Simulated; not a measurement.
# GaP: energy against strain

GaP (zinc blende, F-43m, 20.865 Å³/atom at rest, cube axes along x, y and z) under a strain ε along a cube axis (axis z), the other axes held. PBE in a plane-wave DFT program (PAW, default set), 420 eV, 10×10×10 Γ-centred mesh, Fermi-Dirac smearing 0.05 eV; ions are relaxed within the symmetry of each cell.

Here s stands for strain and y for E less E0.

```csv
strain (%),E less E0 (meV/atom)
-3.00,?
-1.50,1.87
-1.00,0.83
-0.50,0.21
0.00,0.00
0.50,0.20
1.00,0.80
1.50,1.80
```

The 7 complete rows are fitted with a parabola, y against s. Least squares gives y = 0.000 - 0.0200·s + 0.8152·s². Residuals (row less fit): 0.006, -0.005, -0.004, 0.000, 0.006, 0.005, -0.004; standard error 0.006 (degrees of freedom: 4). Twice the quadratic coefficient over the volume, 2 × 0.8152 meV × 10⁴ × 0.1602 / 20.865 Å³, is the elastic constant C11 = 125 ± 0.4 GPa.

Task: Predict the withheld y at s = -3.00 from the fit, and compare with the calculation.

Result: y = 0.000 - 0.0200 × (-3.0) + 0.8152 × (-3.0)² = 7.397 meV/atom. The calculation gives 7.54 meV/atom, 0.143 meV/atom above the prediction (1.9 % of the range of y in the table). The row lies outside the fitted rows, so this is an extrapolation. From the scatter of the fitted rows alone, a prediction at this place has a standard error of 0.024 meV/atom, so the miss is 6.0 times that.

One order more, fitted to all 13 runs of the series, follows each within 0.01, so the miss is the next term of a smooth law. Rows are the converged runs of the series near zero and its far end; series whose fitted rows scatter by over a few per cent of the range, as at a crossing or softening among them, aren't shown in this form. Most that stay on the fit to the last digits aren't either.
